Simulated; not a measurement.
Band structure of a sheet of SnS2 (3 atoms in the cell).

```yaml
crystal:
  lattice:
    - [3.61142, 0.00000, 0.00000]
    - [-1.80571, 3.12758, 0.00000]
    - [0.00000, 0.00000, 16.93630]
  atoms:
    - { symbol: Sn, position: [0.00798, 0.01307, 0.50103] }
    - { symbol: S, position: [0.33630, 0.66484, 0.58658] }
    - { symbol: S, position: [0.65573, 0.32210, 0.41239] }
```

Computed with PBE, PAW files (plane waves).

Settings: basis.ecutwfc = 420 eV; kpoints.mp_grid.grid = 9 9 1; hamiltonian.xc = pbe; hamiltonian.pseudopotentials = {kind: paw} (the program's default PAW files); scf.occupations.method = fermi_dirac; scf.occupations.width = 0.136 eV; kpoints.band_path.path = [[0.0, 0.0, 0.0], [0.5, 0.0, 0.0], [0.33333333, 0.33333333, 0.0], [0.0, 0.0, 0.0]]; kpoints.band_path.npoints = 8.

The starting cell was generated: these elements placed on a structure prototype, without a prior relaxation; it need not be a known phase or ordering of this composition. Its atoms were displaced at random.

Predict the gap along the standard path and the places of the band edges.

The gap along the path is 1.58 eV, from a point between Γ and M to M; the smallest direct gap on it is 1.90 eV.

Levels in eV from the top of the valence band on the path, bands 10 to 17:
```csv
point,10,11,12,13,14,15,16,17
Γ,-0.63,-0.55,-0.14,-0.03,2.59,3.90,5.45,5.58
M,-2.35,-2.27,-0.61,-0.32,1.58,4.76,6.09,6.35
K,-3.69,-3.35,-0.82,-0.76,2.70,6.01,6.17,7.67
```

Keys are those of the program.
